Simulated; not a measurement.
A periodic model of amorphous Si$_{24}$O$_{12}$C$_{12}$N$_{20}$H$_{8}$:

```xyz
76
Lattice="9.6957 0.2058 0.2414 0.2058 9.6982 -0.5130 0.2414 -0.5130 10.4369" Properties=species:S:1:pos:R:3 pbc="T T T"
Si     3.4062     0.9632     8.1128
Si     2.7716     5.3347     4.0521
Si     7.5077     4.2471     3.5097
Si     6.1746     2.4132     1.3788
Si     3.7559     6.1809     1.3402
Si     4.1960     5.2475     8.8276
Si     5.2928     6.7328     5.0859
Si     0.6823    -0.1921     7.0335
Si     8.9766     3.7587     5.7805
Si     9.5578    -0.2328    10.2855
Si     3.3507     8.1325     5.7899
Si     6.8207     8.9877     0.8661
Si     9.9057     5.8448    10.1856
Si     1.3882     8.1272     0.9309
Si     5.8892     7.6879     8.5208
Si     3.3628     4.1453     6.0990
Si     3.4905     3.3034     1.9583
Si     9.0351     2.6788    10.1075
Si     0.9822     1.7063     1.6777
Si     6.3688     6.3992     2.7178
Si     4.8388     2.0894     4.8134
Si     4.3733     0.6648     2.7810
Si     6.4586     8.8218     4.0589
Si     5.7803     4.4957     0.1860
O      4.5105     6.7793     8.3794
O      2.0020     4.3161     5.1399
O      6.7088     2.9467     2.8176
O      3.2747     4.5242     7.6904
O      2.2734     2.5616     1.1391
O      0.2560     6.8558     1.0139
O      5.6191     4.4624     9.0994
O      1.9239     6.7197     3.8452
O      3.1408     5.7395    -0.1776
O      8.3244     9.3947     0.3300
O      3.7502     2.5435     6.0132
O      6.3943     7.6214    10.0756
C      6.8542     6.5509     6.1698
C      3.0795     9.2314     1.8156
C      1.9279     7.6605     4.8574
C      0.6195     8.3167     5.1010
C      8.4857     6.7051     8.1253
C      7.2066     6.9069     7.4253
C      0.8476     7.0495     8.9589
C      9.5595     7.6482     8.2782
C      9.2486     3.4626     3.9205
C      9.4461     2.6479     7.2741
C      3.0847     7.8620     1.5709
C      7.2017     3.5103     5.2601
N      7.1890     3.4186     0.2869
N      0.2533     4.4084    -0.0071
N      6.2566     2.7112     5.5463
N      9.4879     9.0850     8.0772
N      0.3474     2.5922     2.9469
N      6.7549     8.1174     2.3806
N      0.3280     1.3834     6.5693
N      4.2121     5.3040     5.0904
N      4.7768     3.2644     0.8323
N      5.4908     5.8652     1.2808
N      1.5187     0.0648     2.1399
N      8.5562     5.6893     9.0684
N      3.9252     2.2804     3.2688
N      1.4058     8.0928     9.7080
N      9.6297     1.8459     0.4622
N      9.0254     2.9711     8.4865
N      5.7077     0.7450     1.5965
N      2.4699    -0.2905     7.3179
N      5.0931     0.4003     4.3563
N      3.0761     4.9303     2.4063
H      9.9790     9.1020     4.4591
H      9.5269     7.7835     5.5625
H      2.1977     1.8404     8.5234
H      7.6560     6.0359     5.6018
H      1.4059     3.5769    10.0524
H      0.4069     4.4104     1.0168
H      5.5342     9.0718     8.0903
H      8.2053     4.7605     8.7713
```

Method: PBE, scalar-relativistic without spin-orbit coupling (plane waves to 420 eV, PAW).

It comes from a melt-quench run on a machine-learned potential (CHGNet), relaxed afterwards by DFT. O and N atoms were pushed apart under 1.9 Å during the dynamics, to hinder bonds among them. The hot cell started wider than the set density and was brought back towards it in steps. It is the lowest in DFT energy of 2 quenches. It is a model cell: composition and starting density were chosen by hand, and all elements were melted together. No dispersion term was used. Its density started from a set value of 2.30 and ended at 2.20 g/cm³. The quench (nominally 710 K/ps over its main leg) was far faster than any real one, so the model tends to hold more defects than a real film. A cell of this size samples the disorder only roughly. Volume and shape were free in the relaxation. On a 2×2×2 Γ-centred mesh force components of up to 0.26 eV/Å stay, since the relaxation ran on the zone centre alone.

Neighbours within Si-Si 2.60 Å, Si-O 1.92 Å, Si-C 2.19 Å, Si-N 2.08 Å, Si-H 1.74 Å, O-O 1.58 Å, O-C 1.58 Å, O-N 1.64 Å, O-H 1.16 Å, C-C 1.78 Å, C-N 1.66 Å, C-H 1.32 Å, N-N 1.70 Å, N-H 1.28 Å, H-H 0.90 Å count as bonded. Two cations that share two anions don't count as bonded, nor two that share one unless they lie closer than Si-Si 2.38 Å, Si-C 2.00 Å, C-C 1.63 Å.

Question: Give the coordination numbers, mean bond lengths and angles.

Answer: 
```yaml
Mean coordination of Si: 3.67 (2 with 2, 4 with 3, 18 with 4)
Mean coordination of O: 2.00 (12 with 2)
Mean coordination of C: 3.08 (11 with 3, 1 with 4)
Mean coordination of N: 2.85 (4 with 2, 15 with 3, 1 with 4)
Mean coordination of H: 1.00 (8 with 1)
Mean Si-N bond: 1.762 Å (spread 0.047 Å, 46 counted)
Mean Si-O bond: 1.655 Å (spread 0.022 Å, 23 counted)
Mean Si-C bond: 1.878 Å (spread 0.051 Å, 13 counted)
Mean C-C bond: 1.423 Å (spread 0.046 Å, 6 counted)
Bond angle at Si: mean 109.6°, spread 12.9°
Bond angle at O: mean 127.8°, spread 16.6°
Bond angle at C: mean 117.4°, spread 13.3°
Bond angle at N: mean 117.8°, spread 17.0°
```

Question: Which atoms depart from the most common coordination of their element?

Answer: Si1 has 2 (H71 1.55 Å, N66 1.76 Å); Si7 has 3 (N56 1.79 Å, C37 1.91 Å, Si11 2.50 Å; Si20 at 2.62 Å just beyond; Si23 at 2.60 Å just beyond); Si9 has 3 (C48 1.87 Å, C45 1.90 Å, C46 1.92 Å); Si11 has 3 (N66 1.76 Å, C39 1.77 Å, Si7 2.50 Å); Si20 has 3 (N58 1.77 Å, N54 1.79 Å, Si3 2.56 Å; Si7 at 2.62 Å just beyond); Si23 has 2 (N67 1.74 Å, N54 1.84 Å; Si7 at 2.60 Å just beyond); C40 has 4 (H70 1.10 Å, H69 1.11 Å, C39 1.48 Å, Si8 1.87 Å); N50 has 4 (H74 1.04 Å, H73 1.04 Å, Si13 1.83 Å, Si18 1.92 Å); N51 has 2 (C48 1.27 Å, Si21 1.71 Å); N53 has 2 (C45 1.27 Å, Si19 1.67 Å); N55 has 2 (C46 1.29 Å, Si8 1.68 Å); N64 has 2 (C46 1.32 Å, Si18 1.65 Å).
